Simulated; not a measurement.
Here is the system:

```
CELL_PARAMETERS angstrom
      0.00000     1.79070     1.79070
      1.79070     0.00000     1.79070
      1.79070     1.79070     0.00000
ATOMIC_POSITIONS crystal
  C  0.00000 0.00000 0.00000
  C  0.25000 0.25000 0.25000
```

These are PBEsol, finite-displacement electron-phonon coupling, linearised Boltzmann equation (plane waves, PAW, scalar-relativistic) values and carry that method's errors. Condition of this run: hydrostatic pressure -10 GPa (the target of the relaxation). Cell: relaxed with this functional, without spin-orbit coupling, then loaded as said.

Question: Predict the intrinsic electron mobility at 300 K.

Answer: 1610 cm²/(V·s).

Scattering by harmonic phonons alone: no impurities, screening or carrier-carrier scattering, bands fixed at 0 K. With half the mesh divisions the mobility at 300 K is 1638 cm²/(V·s). The mesh was bound by memory.
